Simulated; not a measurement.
**CdF2: energy against volume**

CdF2 (fluorite, Fm-3m, 13.725 Å³/atom at rest, cube axes along x, y and z) under an equal strain ε along all three axes. PBE in a plane-wave DFT program (PAW, default set), 420 eV, 10×10×10 Γ-centred mesh, Fermi-Dirac smearing 0.05 eV; ions are relaxed within the symmetry of each cell.

Here V stands for volume and E for E less E0.

| volume (Å³/atom) | E less E0 (meV/atom) | pressure (GPa) |
|---|---|---|
| 12.918 | 15.57 | 6.55 |
| 13.117 | 8.58 | 4.72 |
| 13.317 | 3.76 | 3.03 |
| 13.520 | 0.95 | 1.46 |
| 13.725 | 0.00 | 0.00 |
| 13.932 | 0.92 | -1.35 |
| 14.141 | 3.48 | -2.60 |
| 14.352 | 7.71 | -3.75 |
| 14.565 | 13.38 | -4.81 |
| 14.998 | ? | ? |

Taking the third-order Birch-Murnaghan form, a cubic in V^(-2/3) for E over the 9 complete rows: With u = V^(-2/3) - 0.175, the rows have u = 0.006637, 0.004795, 0.002990, 0.001204, -0.000555, -0.002287, -0.003993, -0.005673, -0.007328. Least squares gives E = 0.110 + 326.15·u + 297052·u² + 719514·u³. Residuals (row less fit): 0.000, -0.003, 0.000, 0.015, -0.020, 0.011, -0.018, 0.022, -0.008; standard error 0.018 (degrees of freedom: 5). Its minimum lies at u = -0.000550, so V0 = (0.174450)^(-3/2) = 13.72. There d²E/du² = 591700 and d³E/du³ = 4317000, so B0 = (4/9) × 13.72^(-7/3) × 591700 × 0.160218 = 93.4 GPa (the last factor turns the table's units into GPa).

**Question.** What does the fit predict for E at V = 14.998, and how far is the calculated value from it?

**Answer.** u = -0.010571, so E = 0.110 + 326.15 × (-0.010571) + 297052 × (-0.010571)² + 719514 × (-0.010571)³ = 29.007 meV/atom. The calculation gives 28.96 meV/atom, 0.047 meV/atom below the prediction (0.2 % of the range of E in the table). The row lies outside the fitted rows, so this is an extrapolation. From the scatter of the fitted rows alone, a prediction at this place has a standard error of 0.073 meV/atom, so the miss is 0.6 times that.

Other structures, which can take over under pressure, weren't tried. Rows are the converged runs of the series near zero and its far end; series whose fitted rows scatter by over a few per cent of the range, as at a crossing or softening among them, aren't shown in this form.
